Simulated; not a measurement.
Bond-angle distributions (per cent of the angles at each element, bins of 10°) of a relaxed model of amorphous silicon (Si$_{100}$) at 2.35 g/cm³. Calculation: PBE, scalar-relativistic without spin-orbit coupling (plane waves to 420 eV, PAW).

It comes from a melt-quench run on a machine-learned potential (CHGNet), relaxed afterwards by DFT. The hot cell started wider than the set density and was brought back towards it in steps. It is the lowest in DFT energy of 4 quenches. It is a model cell: composition and starting density were chosen by hand, and all elements were melted together. No dispersion term was used. Its density started from a set value of 2.35 and ended at 2.35 g/cm³. Cooling (nominally 58 K/ps over its main leg) ran many orders faster than in experiment, which tends to leave more defects and strain. One small periodic cell is one sample of the glass; other quenches scatter about these values. The volume was held where the preparation left it and the shape relaxed, at a PBE pressure of 1.2 GPa. Stress components on the final sampling reach 1.4 GPa. On a 2×2×2 Γ-centred mesh force components of up to 0.14 eV/Å stay, since the relaxation ran on one k-point at (1/4, 1/4, 1/4).

Bonds are counted up to Si-Si 2.68 Å.

```json
[
 {"angle (°)": "50-60", "at Si": "0"},
 {"angle (°)": "60-70", "at Si": "0"},
 {"angle (°)": "70-80", "at Si": "2"},
 {"angle (°)": "80-90", "at Si": "7"},
 {"angle (°)": "90-100", "at Si": "20"},
 {"angle (°)": "100-110", "at Si": "28"},
 {"angle (°)": "110-120", "at Si": "22"},
 {"angle (°)": "120-130", "at Si": "11"},
 {"angle (°)": "130-140", "at Si": "6"},
 {"angle (°)": "140-150", "at Si": "2"},
 {"angle (°)": "150-160", "at Si": "0"},
 {"angle (°)": "160-170", "at Si": "0"},
 {"angle (°)": "170-180", "at Si": "0"}
]
```

They go with these counts of neighbours within the cut-offs, cation contacts included: Si mean 4.0, most often 4.
